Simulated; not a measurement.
A junction of AlN and GaN (zinc blende or diamond type) with the (001) plane, the lattice of AlN, plain interfaces has a valence offset of +0.98 eV and a conduction offset of -0.67 eV (GaN less AlN; cell of 6/6 layers).

Plane-wave PAW runs of the program at 420 eV without spin–orbit coupling: superlattices relaxed at PBE give the line-up of the potential, and HSE06 the edges of the strained bulks, on coarser meshes and at the points of PBE's edges. Conduction edges are the lowest valleys, and lattices are PBE's, which mostly lie over measured ones. Materials are held in the type named, stable or not, and perovskites are cubic and untilted by symmetry.

The pair is picked from cases where an offset moves by 0.05 eV or more; larger jumps than 0.2 eV per 1 % of strain, or 0.6 eV, are left out as doubtful line-ups.

### Question
How do they change on going to the lattice of GaN, all else kept?

### Answer
The valence offset moves by -0.37 eV to +0.61 eV, and the conduction offset moves by -0.13 eV to -0.80 eV.
